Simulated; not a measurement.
Levels about the gap of amorphous B₆₀O₉₀ (150 atoms in a cell of 1964 Å³, 1.77 g/cm³; zone centre alone, so wide bands show as single levels with stretches between that a denser mesh fills), at the geometry that PBE relaxed, where it gives 1.0 GPa on a denser mesh. The participation number counts the atoms over which a state spreads; weights are charges in smoothed Voronoi cells. The levels come from a single point, so bond lengths are those of that geometry. Method of the levels: PBE, scalar-relativistic without spin-orbit coupling. Sampling: the zone centre alone; Fermi-Dirac width 0.02 eV; no spin polarisation. At PBE the levels at the filled edge of the gap are localised (band-tail or defect states), and the nearest spread-out levels lie 6.2 eV apart at the zone centre.

It comes from a melt-quench run on a machine-learned potential (CHGNet), relaxed afterwards by DFT. O atoms were pushed apart under 1.9 Å during the dynamics, to hinder bonds among them. The hot cell started wider than the set density and was brought back towards it in steps. It is the lowest in DFT energy of 4 quenches. It is a model cell: composition and starting density were chosen by hand, and all elements were melted together. No dispersion term was used. Its density started from a set value of 1.77 and ended at 1.77 g/cm³. Cooling (nominally 170 K/ps over its main leg) ran many orders faster than in experiment, which tends to leave more defects and strain. One small periodic cell is one sample of the glass; other quenches scatter about these values. The volume was held where the preparation left it and the shape relaxed, at a PBE pressure of 1.0 GPa. Stress components on the final sampling reach 1.1 GPa.

```tsv
E - E(highest filled), eV	filling	participation number	largest on	weight O	weight B
-0.30	filled	15.2	O, 2 neighbours	0.93	0.07
-0.28	filled	16.2	O, 2 neighbours	0.93	0.07
-0.27	filled	19.5	O, 2 neighbours	0.93	0.07
-0.18	filled	10.8	O, 2 neighbours	0.93	0.07
-0.14	filled	16.2	O, 2 neighbours	0.93	0.07
-0.11	filled	10.0	O, 2 neighbours	0.93	0.07
0.00	filled	5.3	O, 2 neighbours	0.94	0.06
5.81	empty	127.7	O, 2 neighbours	0.65	0.35
6.06	empty	30.1	B, 3 neighbours	0.31	0.69
6.13	empty	42.5	B, 3 neighbours	0.31	0.69
6.21	empty	16.7	B, 3 neighbours	0.31	0.69
6.31	empty	51.1	B, 3 neighbours	0.33	0.67
6.35	empty	39.5	B, 3 neighbours	0.33	0.67
6.39	empty	36.1	B, 3 neighbours	0.33	0.67
```

Most localised among these is the filled level at +0.00 eV, on a O atom, which has 2 neighbours (B 1.37 Å, B 1.37 Å).
